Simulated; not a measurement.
Pressure series in CdO

Base system: CdO in the rock salt structure (space group Fm-3m, No. 225; a = 4.768 Å).

Cell and atoms are relaxed at each pressure.

Calculations: PBE, without spin-orbit coupling.

Notes on the quantities. enthalpy: H = E + PV relative to the base's energy.

```json
[
 {"variant": "base", "lattice parameter a": "4.768 Å", "enthalpy": "–"},
 {"variant": "pressure −2 GPa", "lattice parameter a": "4.794 Å", "enthalpy": "-0.17 eV/atom"},
 {"variant": "pressure −1 GPa", "lattice parameter a": "4.781 Å", "enthalpy": "-0.08 eV/atom"},
 {"variant": "pressure 0.3 GPa", "lattice parameter a": "4.764 Å", "enthalpy": "+0.03 eV/atom"},
 {"variant": "pressure 0.7 GPa", "lattice parameter a": "4.759 Å", "enthalpy": "+0.06 eV/atom"},
 {"variant": "pressure 1.5 GPa", "lattice parameter a": "4.749 Å", "enthalpy": "+0.13 eV/atom"},
 {"variant": "pressure 3 GPa", "lattice parameter a": "4.732 Å", "enthalpy": "+0.25 eV/atom"},
 {"variant": "pressure 5 GPa", "lattice parameter a": "4.710 Å", "enthalpy": "+0.41 eV/atom"},
 {"variant": "pressure 7.5 GPa", "lattice parameter a": "4.685 Å", "enthalpy": "+0.62 eV/atom"},
 {"variant": "pressure 10 GPa", "lattice parameter a": "4.661 Å", "enthalpy": "+0.82 eV/atom"}
]
```

The mesh was chosen for an insulator and is coarse for the gapless case. Load acts through the strain it causes; cell and atoms are relaxed under it. Relaxations started from symmetric cells, and stability against distortions was not tested. No other phases were tried. The final runs are not spin-polarised.
